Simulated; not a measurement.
Starting structure for F on the 1x1 (110) surface of 3C silicon carbide (cut with top plane C + Si), one in a 2x2 cell, started at the site 'hollow Si'.

```
CELL_PARAMETERS angstrom
      6.19426     0.00000     0.00000
      0.00000     8.76000     0.00000
      0.00000     0.00000    27.00000
ATOMIC_POSITIONS crystal
  C  0.00000 0.36841 0.35704
  C  0.00000 0.86841 0.35704
  C  0.50000 0.36841 0.35704
  C  0.50000 0.86841 0.35704
  Si 0.25000 0.27125 0.36602
  Si 0.25000 0.77125 0.36602
  Si 0.75000 0.27125 0.36602
  Si 0.75000 0.77125 0.36602
  C  0.25000 0.11854 0.41341
  C  0.25000 0.61854 0.41341
  C  0.75000 0.11854 0.41341
  C  0.75000 0.61854 0.41341
  Si 0.00000 0.99658 0.41191
  Si 0.00000 0.49658 0.41191
  Si 0.50000 0.99658 0.41191
  Si 0.50000 0.49658 0.41191
  C  0.00000 0.37268 0.47117
  C  0.00000 0.87268 0.47117
  C  0.50000 0.37268 0.47117
  C  0.50000 0.87268 0.47117
  Si 0.25000 0.24764 0.47189
  Si 0.25000 0.74764 0.47189
  Si 0.75000 0.24764 0.47189
  Si 0.75000 0.74764 0.47189
  C  0.25000 0.12267 0.52883
  C  0.25000 0.62267 0.52883
  C  0.75000 0.12267 0.52883
  C  0.75000 0.62267 0.52883
  Si 0.00000 0.99762 0.52811
  Si 0.00000 0.49762 0.52811
  Si 0.50000 0.99762 0.52811
  Si 0.50000 0.49762 0.52811
  C  0.00000 0.36850 0.58659
  C  0.00000 0.86850 0.58659
  C  0.50000 0.36850 0.58659
  C  0.50000 0.86850 0.58659
  Si 0.25000 0.24654 0.58809
  Si 0.25000 0.74654 0.58809
  Si 0.75000 0.24654 0.58809
  Si 0.75000 0.74654 0.58809
  C  0.25000 0.11836 0.64296
  C  0.25000 0.61836 0.64296
  C  0.75000 0.11836 0.64296
  C  0.75000 0.61836 0.64296
  Si 0.00000 0.02120 0.63398
  Si 0.00000 0.52120 0.63398
  Si 0.50000 0.02120 0.63398
  Si 0.50000 0.52120 0.63398
  F  0.00000 0.11836 0.68963
```

Computed with PBE (plane waves to 420 eV, PAW).

Slab: 49 atoms, 7.7 Å thick at the start under the adsorbate (thin: gaps and levels are the slab's own); k 3x3x1, smearing 0.01 eV, dipole-corrected; 24 atoms held, the rest relaxed; held to the start's symmetry, so lower structures may exist; spin-polarised, no spin-orbit, no U, no dispersion correction. Held atoms (counted from 1): 1, 2, 3, 4, 5, 6, 7, 8, 9, 10, 11, 12, 13, 14, 15, 16, 17, 18, 19, 20, 21, 22, 23, 24.

**Question.** Which atoms move most when this structure relaxes, how far, and what energy is gained?

**Answer.** the energy falls by 3.73 eV. At the end it is bonded to Si. In PBE it is, or lies within 0.03 eV of, the lowest of the starts that converged. Moves over a fifth of the largest (Å, atoms counted from 1):

```tsv
atom	Δx	Δy	Δz
F49	0.00	-1.86	0.16
```

Path of the relaxation:

```
step  E − E_final (eV)
----  ----------------
1                3.726
3                1.991
4                1.546
6                0.925
8                0.395
10               0.090
11               0.018
13               0.000
```
